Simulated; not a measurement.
A bare Nb wire along [110], 31 atoms a period, relaxed period 4.568 Å, atoms relaxed at each strain.

```tsv
strain	energy (meV a period)	axial force (nN)
-0.015	+27.5	-1.31
+0.015	+24.0	+1.13
```

Computed with PBE (plane waves to 420 eV, PAW). Mesh 1×1×14. No spin polarisation, so a magnetic state wasn't tested. One-dimensional cell, images about 11 Å apart. An idealised model, cut from the bulk lattice. It keeps the symmetry and period of its start, so it need not be a minimum against all distortions. Values not marked SOC lack spin–orbit coupling. Buckling under compression is shut out by symmetry and the short period. Energies are free energies at a Fermi–Dirac width of 0.05 eV, from the unstrained cell.

Largest distance between nuclei across the axis 11.0 Å.

### Question
Work out the axial stiffness dF/dε in two ways, and what it means for a modulus.

### Answer
From the forces: (+1.13 − (-1.31))/0.030 = 81.3 nN. From the energies: (E₊ + E₋)/(ε² c) = 0.0515 eV/(0.015² × 4.568 Å) = 50.11 eV/Å = 80.3 nN. The two agree to within 2 %. A modulus needs an area, which is a convention at this size: a disc as wide as the nuclei (11.0 Å) gives 86 GPa, one 2.5 Å wider 57 GPa.
